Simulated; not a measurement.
Consider interstitial Cu in tetragonal SrTiO3, charge state +1. Computed with PBE, PAW (plane waves to 420 eV).

Cell of 160 host sites held at the relaxed PBE lattice; one k-point at (0.250, 0.250, 0.250); Fermi-Dirac width 0.01 eV, spin-restricted; finite-size errors left in. Static, classical nuclei. The charge state is imposed; whether it is stable for some Fermi level was not computed. Sites that were not tried may lie lower.

Barriers: single points on a 2×2×2 k-point mesh shifted by half a step at the bands' geometries.

The step: several atoms move together, Cu the farthest. Atoms about the jump, Cartesian Å from the middle of the jump, before and after:

```tsv
atom	x0	y0	z0	x1	y1	z1
Cu1	-0.49	-0.50	-0.76	0.49	0.50	0.76
O2	0.86	0.86	-0.79	0.51	0.52	-1.18
O3	-0.88	1.75	1.28	-0.86	1.74	1.27
O4	-2.15	0.41	-0.81	-2.25	0.48	-0.82
O5	0.41	-2.16	-0.56	0.45	-2.21	-0.59
Sr6	-1.03	-0.95	1.69	-1.27	-1.26	1.29
O7	1.93	-0.73	1.28	1.91	-0.66	1.27
Ti8	-0.90	2.01	-0.80	-0.99	1.89	-0.87
Ti9	1.98	-0.85	-0.80	1.85	-0.96	-0.88
Sr10	1.84	1.92	1.25	2.21	2.27	1.33
Sr11	-1.00	-0.97	-3.21	-0.97	-0.92	-2.75
O12	0.44	0.44	3.36	0.47	0.49	3.53
O13	-2.44	-2.44	-0.61	-2.37	-2.34	-0.65
O14	0.34	3.51	-0.60	0.51	3.30	-0.62
Ti15	-0.97	1.91	3.16	-0.97	1.86	3.21
Ti16	1.83	-0.88	3.16	1.76	-0.87	3.21
O17	-0.87	2.05	-2.67	-1.00	2.13	-2.72
O18	1.88	-0.99	-2.66	1.98	-1.15	-2.73
O19	3.52	0.33	-0.81	3.30	0.50	-0.86
O20	0.55	-2.31	3.15	0.50	-2.26	3.10
Ti21	-3.74	-0.89	-0.80	-3.77	-0.92	-0.82
O22	-2.32	0.55	3.36	-2.30	0.52	3.32
Ti23	-0.99	-3.63	-0.80	-0.97	-3.72	-0.82
O24	-3.64	-0.79	1.31	-3.71	-0.79	1.29
O25	-2.39	3.19	-0.60	-2.29	3.27	-0.58
```

Problem. Where do these atoms stand at the saddle point, and how high is it?

Solution. 
```csv
atom,x,y,z
Cu1,-0.11,0.05,0.14
O2,1.00,0.84,-1.13
O3,-0.77,1.67,1.24
O4,-2.07,0.38,-0.78
O5,0.34,-1.98,-0.55
Sr6,-1.36,-1.35,1.57
O7,1.87,-0.63,1.27
Ti8,-0.97,2.09,-0.88
Ti9,1.96,-0.87,-0.91
Sr10,1.88,1.99,1.20
Sr11,-0.92,-0.87,-2.79
O12,0.50,0.52,3.45
O13,-2.42,-2.41,-0.57
O14,0.33,3.50,-0.63
Ti15,-0.98,1.81,3.13
Ti16,1.75,-0.88,3.12
O17,-0.98,2.13,-2.71
O18,1.98,-1.14,-2.72
O19,3.57,0.31,-0.83
O20,0.43,-2.24,3.15
Ti21,-3.71,-0.86,-0.79
O22,-2.26,0.41,3.31
Ti23,-0.98,-3.65,-0.79
O24,-3.75,-0.82,1.32
O25,-2.41,3.19,-0.54
```
It lies 1.04 eV above the start and 0.94 eV above the end. The check of the saddle point's order was inconclusive.
